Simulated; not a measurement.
## TiSi2: response to strain

Start from TiSi2 (space group Fddd, No. 70; a = 4.806 Å, b = 8.265 Å, c = 8.565 Å). Axes: x, y, z lie along a, b, c of the conventional cell.

Strains are applied to the cell and any free atomic positions relax; under biaxial strain the out-of-plane vector relaxes too; under stress the whole cell relaxes.

Computed with DFT with PBE, PAW potentials and a 420 eV plane-wave cutoff, no spin-orbit coupling.

Notes on the quantities. pressure: mean of the normal stresses, compression positive; energy relative to the base: free energy F.

```json
[
 {"change": "base", "pressure": "0.0 GPa", "energy relative to the base": "0 meV/atom", "shortest interatomic distance": "2.535 Å", "space group": "Fddd (No. 70)"},
 {"change": "biaxial strain −0.52 %, plane normal [001], relaxed out of plane", "pressure": "1.2 GPa", "energy relative to the base": "+0.8 meV/atom", "shortest interatomic distance": "2.533 Å", "space group": "Fddd (No. 70)"},
 {"change": "isotropic strain −5.29 %", "pressure": "33.1 GPa", "energy relative to the base": "+191 meV/atom", "shortest interatomic distance": "2.405 Å", "space group": "Fddd (No. 70)"},
 {"change": "isotropic strain −2.69 %", "pressure": "14.0 GPa", "energy relative to the base": "+45 meV/atom", "shortest interatomic distance": "2.469 Å", "space group": "Fddd (No. 70)"},
 {"change": "isotropic strain +4.09 %", "pressure": "-13.3 GPa", "energy relative to the base": "+83 meV/atom", "shortest interatomic distance": "2.633 Å", "space group": "Fddd (No. 70)"},
 {"change": "uniaxial strain ε_zz = −0.66 %", "pressure": "1.1 GPa", "energy relative to the base": "+0.7 meV/atom", "shortest interatomic distance": "2.524 Å", "space group": "Fddd (No. 70)"},
 {"change": "uniaxial strain ε_zz = +1.07 %", "pressure": "-1.7 GPa", "energy relative to the base": "+2.0 meV/atom", "shortest interatomic distance": "2.552 Å", "space group": "Fddd (No. 70)"},
 {"change": "tensor shear ε_xz = +1.26 %", "pressure": "0.1 GPa", "energy relative to the base": "+2.9 meV/atom", "shortest interatomic distance": "2.520 Å", "space group": "C2/c (No. 15)"},
 {"change": "tensor shear ε_xz = +3.30 %", "pressure": "0.3 GPa", "energy relative to the base": "+20 meV/atom", "shortest interatomic distance": "2.499 Å", "space group": "C2/c (No. 15)"},
 {"change": "uniaxial stress, 2 GPa tension along x", "pressure": "–", "energy relative to the base": "+0.6 meV/atom", "shortest interatomic distance": "2.536 Å", "space group": "Fddd (No. 70)"}
]
```

Without a gap, meshes like the base's 13×13×13 leave anisotropic stresses uncertain by several tenths of a GPa, and small strain energies with them. Stability under load was not tested beyond the relaxation. The final runs are not spin-polarised.
